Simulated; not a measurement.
Consider ZnO in the wurtzite structure (space group P6_3mc, No. 186).

```cif
data_O2Zn2
_chemical_formula_sum 'Zn2 O2'
_space_group_name_H-M_alt 'P 1'
_space_group_IT_number 1
_cell_length_a 3.22975
_cell_length_b 3.22975
_cell_length_c 5.21478
_cell_angle_alpha 90.000
_cell_angle_beta 90.000
_cell_angle_gamma 120.000
loop_
_space_group_symop_operation_xyz
  'x, y, z'
loop_
_atom_site_label
_atom_site_type_symbol
_atom_site_fract_x
_atom_site_fract_y
_atom_site_fract_z
_atom_site_occupancy
Zn1 Zn 0.66667 0.33333 0.00204 1
Zn2 Zn 0.33333 0.66667 0.50204 1
O1 O 0.66667 0.33333 0.62316 1
O2 O 0.33333 0.66667 0.12316 1
```

Levels (PAW): PBEsol (420 eV, no SOC); r2SCAN (500 eV, without spin-orbit coupling).

Its gap is 0.70 eV with PBEsol and 1.24 eV with r2SCAN.

It is then changed as follows: full substitution Zn → Ti, then cell and atoms are relaxed.

With PBEsol the gap becomes 0.23 eV.

Problem. If the r2SCAN correction stayed the same, what would the r2SCAN gap be, and what does the r2SCAN run give?

Solution. A rigid correction of +0.54 eV gives 0.77 eV. The r2SCAN run gives 0.38 eV, so the correction itself changes by -0.39 eV.

Single points use the geometry relaxed with PBEsol. Stability against distortions was not tested. As relaxed here, TiO is a hypothetical phase, not in the database extracts checked. The final runs are not spin-polarised. TiO changed shape or symmetry markedly on relaxing and may have left the parent's structure type. A zero or small gap of TiO can be the functional's error rather than a property of the material.
